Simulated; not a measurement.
## Response to strain in AgI

The parent structure is AgI in the zinc blende structure (space group F-43m, No. 216).

```
AgI
1.0
    0.00000     3.22493     3.22493
    3.22493     0.00000     3.22493
    3.22493     3.22493     0.00000
I Ag
1 1
Direct
  0.75000   0.75000   0.75000
  0.00000   0.00000   0.00000
```

Cartesian axes are those of the cell as printed.

Strains are applied to the cell and any free atomic positions relax; under biaxial strain the out-of-plane vector relaxes too.

Computed with DFT with PBEsol, PAW potentials and a 420 eV plane-wave cutoff, spin-orbit coupling left out.

Notes on the quantities. pressure: mean of the normal stresses, compression positive; energy relative to the base: free energy F.

```tsv
change	pressure	band gap	energy relative to the base	space group	volume per atom
base	0.00 GPa	1.20 eV	0 meV/atom	F-43m (No. 216)	33.54 Å³
biaxial strain −1.78 %, plane normal [001], relaxed out of plane	0.23 GPa	1.17 eV	___	I-4m2 (No. 119)	33.29 Å³
biaxial strain +1.08 %, plane normal [001], relaxed out of plane	___	1.17 eV	+0.4 meV/atom	I-4m2 (No. 119)	33.65 Å³
biaxial strain +0.76 %, plane normal [111], relaxed out of plane	-0.23 GPa	1.19 eV	+0.5 meV/atom	R3m (No. 160)	33.76 Å³
isotropic strain −1.16 %	1.32 GPa	1.19 eV	+4.6 meV/atom	F-43m (No. 216)	32.39 Å³
isotropic strain +2.37 %	-1.99 GPa	1.21 eV	+16 meV/atom	F-43m (No. 216)	35.98 Å³
uniaxial strain ε_xx = −2.46 %	0.91 GPa	1.17 eV	+2.5 meV/atom	I-4m2 (No. 119)	32.71 Å³
uniaxial strain ε_yy = −4.74 %	1.85 GPa	1.14 eV	+9.7 meV/atom	I-4m2 (No. 119)	31.95 Å³
tensor shear ε_xz = +2.49 %	-0.03 GPa	1.17 eV	+2.6 meV/atom	Imm2 (No. 44)	33.52 Å³
tensor shear ε_xy = +1.97 %	-0.02 GPa	1.18 eV	+1.6 meV/atom	Imm2 (No. 44)	33.53 Å³
```

Question: What belongs in the blanks?

Answer: 
- biaxial strain −1.78 %, plane normal [001], relaxed out of plane, energy relative to the base: +1.3 meV/atom
- biaxial strain +1.08 %, plane normal [001], relaxed out of plane, pressure: -0.12 GPa

Spin-orbit coupling, missing from the scalar runs, can matter with I. Stability against distortions was not tested.
